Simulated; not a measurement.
**Configurations in cells of Si (diamond)**

Each row is the first configuration less the second in one cell. Values in eV.

Computed with an electronic-structure code (plane waves, PAW), its PAW set soft_1, cutoff 420 eV, 500 eV for r2SCAN. The structures are at rest with PBE, within the held lattices; other levels are single points on them. Neutral cells; Fermi-Dirac smearing of at most 0.05 eV in the solids, energies taken to zero width. The lattices are those relaxed with PBE, so at other levels the solids can be strained, which adds to the spread. Larger cells are relaxed from a start prepared with the learned potential CHGNet till forces fall under 0.03 eV/Å, which some starts already meet. A dispersion term (D3(BJ), or D4 for r2SCAN) was computed beside these levels and is taken off wherever the name lacks it. Space groups of crystals are read within 0.01 Å. No zero-point or thermal terms. No structure search was made; lower ones may exist. No search over spin orders was made beyond those shown. Values are for these cell sizes. For some rows a cell is symmetric and got no random move, so less symmetric positions weren't tried.

```json
[
 {"system": "Si:3 Si_i + 6 V_Si (V_Si amid 4 Si; Si_i amid 4 Si; Si_i amid 4 Si; 1.3 Å apart) less Si:3 V_Si (V_Si amid 4 Si; 2.4 Å apart)", "PBE": "-0.51", "r2SCAN": "-0.42", "PBEsol": "-0.52", "RPBE": "-0.62", "LDA": "-0.32"},
 {"system": "Si:O_i + 2 V_Si (V_Si amid 4 Si; O_i amid 2 Si; 2.2 Å apart) less Si:O_Si + V_Si (V_Si amid 4 Si; 2.9 Å apart)", "PBE": "0.39", "r2SCAN": "0.46", "PBEsol": "0.35", "RPBE": "0.42", "LDA": "0.35"},
 {"system": "Si:5 Si_i + 2 V_Si (V_Si amid 4 Si; Si_i amid 4 Si; Si_i amid 4 Si; 1.4 Å apart) less Si:4 Si_i + V_Si (V_Si amid 4 Si; Si_i amid 9 Si; Si_i amid 9 Si; 1.5 Å apart)", "PBE": "3.27", "r2SCAN": "3.70", "PBEsol": "3.18", "RPBE": "3.34", "LDA": "3.14"},
 {"system": "Si:5 Si_i + 2 V_Si (V_Si amid 4 Si; Si_i amid 4 Si; Si_i amid 4 Si; 1.4 Å apart) less Si:3 Si_i (Si_i amid 4 Si; Si_i amid 4 Si; 2.3 Å apart)", "PBE": "1.91", "r2SCAN": "3.23", "PBEsol": "1.63", "RPBE": "1.85", "LDA": "2.07"},
 {"system": "Si:2 O_Si (3.4 Å apart) less Si:2 O_Si (3.6 Å apart); parallel moments", "PBE": "0.11", "r2SCAN": "0.33", "PBEsol": "(withheld)", "RPBE": "0.16", "LDA": "0.02"}
]
```

Problem. Complete the blanks.

Solution. 
- Si:2 O_Si (3.4 Å apart) less Si:2 O_Si (3.6 Å apart); parallel moments, PBEsol: 0.06

The program is an electronic-structure code.
